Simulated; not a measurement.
What one layer a cell, next layer shifted by a/√3 one way, start R3m does to BN

The parent structure is BN in the h-BN type structure (space group P6_3/mmc, No. 194; a = 2.5006 Å, c = 6.5258 Å; layered, stacked along the Cartesian z axis).

Now apply this change: the layers are restacked (one layer a cell, next layer shifted by a/√3 one way, start R3m; a/√3 is a third of the long diagonal of a hexagonal layer's cell, and shifts in brackets are in units of the in-plane vectors) and relaxed.

Method: r2SCAN+rVV10 (plane waves to 500 eV, PAW, scalar-relativistic without spin-orbit coupling). Settings: 15×15×15 k-points, 0.05 eV Fermi–Dirac smearing, for the changed cell.

| quantity | base | changed | shift |
|---|---|---|---|
| volume per atom | 8.83 Å³ | 8.81 Å³ | -0.029 Å³ |
| shortest interatomic distance | 1.444 Å | 1.444 Å | 0.000 Å |
| energy relative to the base (σ→0) | 0 meV/atom | -1 meV/atom | -1 meV/atom |
| band gap | 4.74 eV | 4.63 eV | -0.104 eV |
| gap character (in this cell's own zone, which can be folded) | – | indirect, H₀–L (23 % along) → F | – |

Final structure:

```
BN
1.0
    1.25012     0.72176     3.25317
   -1.25012     0.72176     3.25317
    0.00000    -1.44352     3.25317
B N
1 1
Direct
  0.66652   0.66652   0.66652
  0.33348   0.33348   0.33348
```

Cost of the whole job for the changed cell (relaxation, final SCF and bands): very roughly 60 core-seconds.

Gaps are Kohn–Sham eigenvalue differences; semilocal functionals usually give less than the measured gap. Whether these cells are dynamically stable was not tested. k-point labels follow each cell's own Brillouin zone.

The program is a code for electronic structure.
